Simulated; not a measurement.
## ZrB2: response to strain

Consider ZrB$_{2}$ (space group P6/mmm, No. 191; a = 3.155 Å, c = 3.506 Å; relaxed with 0.1 eV smearing). Axes: x lies along a and z along c of the hexagonal cell.

Strains are applied to the cell and any free atomic positions relax.

All numbers come from DFT with PBEsol, PAW potentials and a 420 eV plane-wave cutoff, spin-orbit coupling left out.

Candidates:
(a) uniaxial strain ε_xx = −2.50 %
(b) uniaxial strain ε_xx = −0.50 %
(c) uniaxial strain ε_xx = +2.00 %

Notes on the quantities. energy relative to the base: free energy F.

### Question
Order them by energy relative to the base, lowest first.

### Answer
(b) uniaxial strain ε_xx = −0.50 % (+0.5 meV/atom), (c) uniaxial strain ε_xx = +2.00 % (+7.1 meV/atom), (a) uniaxial strain ε_xx = −2.50 % (+12 meV/atom)

Whether these cells are dynamically stable was not tested. All final runs are without spin polarisation.
